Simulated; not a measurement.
## ZnO: O interstitial (started 2.07 Å from the nearest host atom), symmetric start

Base system: a 16-atom supercell of ZnO in the wurtzite structure (space group P6_3mc, No. 186; a = 3.2352 Å, c = 5.2114 Å) at its relaxed geometry.

Perturbation: one O atom is added in an open site, starting 2.07 Å from the nearest host atom, atoms relaxed at fixed cell.

All numbers come from r2SCAN (PAW; 500 eV plane waves; no spin-orbit coupling). Γ-centred 6×6×6 mesh, Fermi–Dirac width 0.01 eV.

```json
[
 {"quantity": "pressure", "base": "0.0 GPa", "changed": "4.5 GPa", "shift": "+4.5 GPa"},
 {"quantity": "largest displacement of a host atom from its site in the perfect cell", "base": "–", "changed": "0.25 Å", "shift": "–"},
 {"quantity": "final site of the added atom", "base": "–", "changed": "6 Zn at 2.00–2.48 Å", "shift": "–"}
]
```

ZnO itself is non-magnetic; the defect cell's spin state is the one reached from the starting moments, and another may lie lower. In so small a cell the defect repeats every few ångströms: this is an ordered compound, not a dilute defect. The defect started on the symmetric site and kept its symmetry, so it may sit on a saddle. The defect cell is spin-polarised and ends with 2.0 μB.
